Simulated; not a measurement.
## (AlN)6/(TiN)6 rock salt (001) superlattice on AlN (AlN held in this type, which need not be the stable form)

A (001) superlattice of 6 layers of AlN and 6 of TiN (both in the rock salt type), in-plane lattice that of AlN; the cell holds Al6N12Ti6 (AlN held in this type, which need not be the stable form). TiN is a metal, and barriers are from its Fermi level to the edges of the other layer.

Method: PBE (plane waves to 420 eV, PAW). Spin–orbit coupling is left out; the runs are not spin-polarised. Its k-point mesh 13×13×2, Fermi–Dirac width 0.05 eV.

```
Property                                                                               Result
----------------------------------------------------------------------  ---------------------
period                                                                                25.34 Å
in-plane lattice vector                                                               2.878 Å
strain of bulk TiN held on this lattice, in plane and along the normal  -4.15 %, then +1.80 %
hole barrier (PBE)                                                                    1.64 eV
electron barrier (PBE)                                                                2.79 eV
```

```
CELL_PARAMETERS angstrom
      2.87831     0.00000     0.00000
      0.00000     2.87831     0.00000
      0.00000     0.00000    25.34302
ATOMIC_POSITIONS crystal
  Al 0.00000 0.00000 0.99974
  N  0.50000 0.50000 0.99994
  Al 0.50000 0.50000 0.08030
  N  0.00000 0.00000 0.08030
  Al 0.00000 0.00000 0.16063
  N  0.50000 0.50000 0.16063
  Al 0.50000 0.50000 0.24095
  N  0.00000 0.00000 0.24094
  Al 0.00000 0.00000 0.32127
  N  0.50000 0.50000 0.32127
  Al 0.50000 0.50000 0.40183
  N  0.00000 0.00000 0.40163
  Ti 0.00000 0.00000 0.48977
  N  0.50000 0.50000 0.48393
  Ti 0.50000 0.50000 0.57154
  N  0.00000 0.00000 0.57344
  Ti 0.00000 0.00000 0.65787
  N  0.50000 0.50000 0.65787
  Ti 0.50000 0.50000 0.74370
  N  0.00000 0.00000 0.74370
  Ti 0.00000 0.00000 0.83003
  N  0.50000 0.50000 0.82813
  Ti 0.50000 0.50000 0.91180
  N  0.00000 0.00000 0.91764
```
